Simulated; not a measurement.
Here is the system:

```xyz
8
Lattice="5.5349 -1.6691 0.0000 5.5349 1.6691 0.0000 -1.0050 0.0000 5.6961" Properties=species:S:1:pos:R:3 pbc="T T T"
P      7.0424     0.0000     3.1971
As     2.0062     0.0000     0.3604
As    10.0764     0.0000     1.7987
As     4.0228     0.0000     4.6109
B     10.0449     0.0000     5.6945
B      5.1066     0.0000     2.8590
B      1.9855     0.0000     4.2054
B      8.0255     0.0000     1.4822
```

No spin polarisation.

Method: DFT with r2SCAN, PAW potentials and a 500 eV plane-wave cutoff, no spin-orbit coupling. Γ-centred 10×10×6 mesh, Fermi–Dirac width 0.05 eV.

What gap character (in this cell's own zone, which can be folded) does the calculation give?

Indirect, Γ → k = (0.400, 0.400, -0.167) in the run's primitive reciprocal basis.

What is the computed valence-band top at Γ (three highest levels, from the VBM)?

0.00, -0.04, -0.08 eV.

These are small ordered cells, not random alloys; other orderings at the same x differ. Whether these cells are dynamically stable was not tested. The cell was made from BAs by this change: x(P) = 0.25, 8 atoms, Cm.
